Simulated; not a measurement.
Consider a (111) superlattice of 11 double layers of GaSb and 4 of InAs (both in the zinc blende type), in-plane lattice that of InP; the cell holds Ga11Sb11In4As4.

Values marked by level come from PBE (plane waves to 420 eV, PAW); r2SCAN (plane waves to 500 eV, PAW). Geometries and values that name no level are of the first. Scalar-relativistic, without spin–orbit coupling; with elements this heavy it can move edges by tenths of an eV. Its k-point mesh 9×9×1, Fermi–Dirac width 0.01 eV.

Problem. Predict its period and gap.

Solution. The period is 54.88 Å and the in-plane lattice vector is 4.214 Å. The strain of bulk GaSb held on this lattice, in plane and along the normal comes out as -4.09 %, then +1.91 %. The strain of bulk InAs held on this lattice, in plane and along the normal is -3.66 %, then +2.19 %, the PBE gap of the superlattice over the mesh and listed points off it is 0.06 eV and the slope of the mean potential energy in GaSb comes out as -0.3 MV/cm × e. The slope of the mean potential energy in InAs is +1.7 MV/cm × e and the r2SCAN gap of the superlattice over the mesh and listed points off it is under 0.05 eV.
